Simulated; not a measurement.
Start of a relaxation of Pt-slab on WC-type WC(0001), W-ended-slab (a run towards one local minimum of the spacing) (with W of the lower layer towards Pt of the upper; layers strained to one cell):

```yaml
crystal:
  lattice:
    - [2.86725, 0.00000, 0.00000]
    - [-1.43363, 2.48311, 0.00000]
    - [0.00000, 0.00000, 36.00900]
  atoms:
    - { symbol: W, position: [0.33333, 0.66667, 0.24994] }
    - { symbol: C, position: [0.66667, 0.33333, 0.28937] }
    - { symbol: W, position: [0.33333, 0.66667, 0.32881] }
    - { symbol: C, position: [0.66667, 0.33333, 0.36824] }
    - { symbol: W, position: [0.33333, 0.66667, 0.40768] }
    - { symbol: C, position: [0.66667, 0.33333, 0.44711] }
    - { symbol: W, position: [0.33333, 0.66667, 0.48655] }
    - { symbol: Pt, position: [0.33333, 0.66667, 0.56103] }
    - { symbol: Pt, position: [0.66667, 0.33333, 0.62404] }
    - { symbol: Pt, position: [0.00000, 0.00000, 0.68705] }
    - { symbol: Pt, position: [0.33333, 0.66667, 0.75006] }
```

These are PBE+D3(BJ) (plane waves to 420 eV, PAW) values and carry that method's errors. Spin–orbit coupling is left out. Its k-point mesh 18×18×1, Fermi–Dirac width 0.05 eV. A dipole correction is on.

Held fixed: the whole cell; x and y of atoms 10, 11 are held; free forces relaxed under 0.012 eV/Å.

Q: What does it relax into, and how much energy is released?

A: The energy falls by 0.127 eV, and the end has space group P3m1, which the start had and the run cannot lower; the largest move of an atom within the cell is 0.208 Å (Pt11).

```yaml
crystal:
  lattice:
    - [2.86725, 0.00000, 0.00000]
    - [-1.43363, 2.48311, 0.00000]
    - [0.00000, 0.00000, 36.00900]
  atoms:
    - { symbol: W, position: [0.33333, 0.66667, 0.25270] }
    - { symbol: C, position: [0.66667, 0.33333, 0.29070] }
    - { symbol: W, position: [0.33333, 0.66667, 0.33077] }
    - { symbol: C, position: [0.66667, 0.33333, 0.37017] }
    - { symbol: W, position: [0.33333, 0.66667, 0.40989] }
    - { symbol: C, position: [0.66667, 0.33333, 0.44958] }
    - { symbol: W, position: [0.33333, 0.66667, 0.48866] }
    - { symbol: Pt, position: [0.33333, 0.66667, 0.55898] }
    - { symbol: Pt, position: [0.66667, 0.33333, 0.62154] }
    - { symbol: Pt, position: [0.00000, 0.00000, 0.68259] }
    - { symbol: Pt, position: [0.33333, 0.66667, 0.74428] }
```
